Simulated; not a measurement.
Abridged output:

```
Relaxation: its limit of steps is 60 (relax.max_steps)
Pseudopotential: Bi, paw, valence charge 15
Pseudopotential: V, paw, valence charge 13
Pseudopotential: O, paw, valence charge 6
Crystal: 12 atoms, lattice volume = 123.355 Å³
Basis set: ecut = 500 eV, 3123 PW (Γ), exchange–correlation on 192×192×192 points (64 copies of the dense FFT grid, shifted against one another)
Bands: 64, of which v1, the nominal top of the filled ones, is band 52 counted from 1 (51 counted from 0)
Symmetry: 8 space group operations
k-points: 52 of 343
Functional: x = r2scan, c = r2scan; τ floored in thin density (d = 2e-4 eV/Å³)
SCF iter   1: F=—  HF=-35205.914600 eV  |F-HF|=—  |Δ(HF+E_count)|=         —  Δρ=3.40e-2  dr2=1.69e0  dr2_τ=9.56e-1  ethr=1.77e-3  ⟨swp⟩=6.2  Hψ=11987  notcnv=0  defer=6
SCF iter   2: F=—  HF=-35206.184007 eV  |F-HF|=—  |Δ(HF+E_count)|=   2.69e-1  Δρ=3.09e-2  dr2=1.25e0  dr2_τ=1.25e-1  ethr=1.63e-3  ⟨swp⟩=3.0  Hψ=7264  notcnv=0  defer=125
SCF 1 converged in 9 iterations: F = -35206.035904 eV  dr2 = 1.98e-8
relax step   1: F+E_penalty+E_count = -35206.03590367 eV  Δ(F+E_penalty+E_count) = +0.000e0 eV  max|allowed force component| = 1.713e-4 eV/Å  Δτ_max = 0.0000 Å  P = +45.000 GPa  Ω = 123.355 Å³  (9 SCF iters, dr2 threshold 1.00e-7 eV, accepted)
[... steps on the carried basis left out ...]
relax step   9: F+E_penalty+E_count = -35204.07105090 eV  Δ(F+E_penalty+E_count) = +7.130e-10 eV  max|allowed force component| = 2.538e-4 eV/Å  Δτ_max = 0.0000 Å  P = +59.999 GPa  Ω = 117.337 Å³  stress off target by 1.52e-3 GPa  SCF on the basis re-selected at this cell (its energy is not comparable with the rows above)  (6 SCF iters)
SCF converged after 6 iterations
Free energy (F): -35204.071051 eV
Internal energy: -35204.071039 eV  (E = F + TS)
E sigma→0 (E₀):  -35204.071045 eV
Entropy (-TS):   -0.000012 eV (-0.001 meV/atom)
Fermi energy:    15.166205 eV
--- Forces (eV/Å), atoms counted from 1 ---
  atom   1  Bi    -0.00000000     0.00000000     0.00000000
[...]
  atom  11  O     -0.00008173     0.00009750    -0.00025377
  atom  12  O      0.00008173    -0.00009750    -0.00025377
--- Stress (GPa, compression-positive) ---
       59.999972      -0.000019       0.000000
        0.000019      59.999972       0.000000
        0.000000      -0.000000      59.998478
  P = ⅓ Tr σ = 59.9995 GPa (599.995 kbar)
--- Relaxed structure (7 steps of the walk, 6 accepted, 2 SCFs on fresh bases) ---
  cell:  # Å, volume = 117.3370 Å³
    - [-2.395055239587099, 2.395055239587099, 5.113801845094553]
    - [2.395055239587099, -2.395055239587099, 5.113801845094553]
    - [2.395055239587099, 2.395055239587099, -5.113801845094553]
  atoms:
    - { symbol: Bi, position: [0.75, 0.25, 0.5] }
    - { symbol: Bi, position: [-1.8902321198620806e-19, -2.8980191204181833e-19, -1.082437889486169e-19] }
    - { symbol: V, position: [0.25, 0.75, 0.5] }
    - { symbol: V, position: [0.5, 0.5, -1.0824378894861972e-19] }
    - { symbol: O, position: [0.10281381236445628, 1.0135554367211022, 0.43555974555446997] }
    - { symbol: O, position: [0.5779956911666322, 0.6672540668099864, 0.5644402544455301] }
    - { symbol: O, position: [0.763555436721102, 0.8279956911666322, 0.4107416243566458] }
    - { symbol: O, position: [0.41725406680998633, 0.3528138123644562, 0.5892583756433543] }
    - { symbol: O, position: [0.6471861876355437, 0.23644456327889787, 0.06444025444553014] }
    - { symbol: O, position: [0.17200430883336795, 0.5827459331900137, 0.93555974555447] }
    - { symbol: O, position: [-0.013555436721102015, 0.4220043088333678, 0.08925837564335426] }
    - { symbol: O, position: [0.33274593319001355, 0.8971861876355438, 0.9107416243566457] }
```

What was computed, and what are the main results?

VBiO4 (space group I4_1/a, No. 88), 12 atoms in the cell, with r2SCAN, no spin-orbit coupling. The last SCF converged to F = -35204.071051 eV, or -2933.6726 eV per atom, at a pressure of 60.00 GPa. The total energy compares only with runs of the same code, potentials and settings.

With Bi present, leaving out spin-orbit coupling can shift gaps and masses markedly. No symmetry-breaking start was tried, so stability is untested. The cell may lie outside the range where this phase exists. No Hubbard U is applied, and the spin state is the run's own (VBiO4 without spin polarisation).

Keys are those of the program.
